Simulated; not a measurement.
An input (PBE, PAW, 420 eV (no spin-orbit coupling)):

Input:
```yaml
crystal:
  lattice:
    - [4.4331282714, 0, 0]
    - [2.2165641357, 3.8392017013, 0]
    - [2.2165641357, -1.2797339004, 3.5749405881]
  atoms:
    - { symbol: Pb, position: [0, 0, 0] }
    - { symbol: Se, position: [0, 0.5, 0.5] }
basis: { ecutwfc: 420, ecutrho_ratio: 4, xc_grid: 2, fft_grid_basis: typed }
kpoints: { mp_grid: { grid: [9, 9, 9] } }
hamiltonian:
  xc: pbe
  dispersion: none
  pseudopotentials: { kind: paw }
scf: { occupations: { method: fermi_dirac, width: 0.05 } }
relax: { f_tol: 0.005, max_steps: 50, cell: { stress_tol: 0.01, fix: [a, b, gamma] } }
output: { forces: true, stress: true }
checkpoint: { write: state.ck, write_every: 1000 }
```

Task: Which symmetry and how many k-points will the program report, and about how many plane waves at Γ?

Result: Space group R-3m (ITA 166) with 12 operations, k-points 85 of 729, and 1241 plane waves at Γ.

Task: And the final pressure?

Result: -0.38 GPa (compression positive).

The cells carry an imposed strain or load. Whether these cells are dynamically stable was not tested. The cell was made from PbSe in the rock salt structure (space group Fm-3m, No. 225) by this change: biaxial strain +0.83 %, plane normal [111], relaxed out of plane.
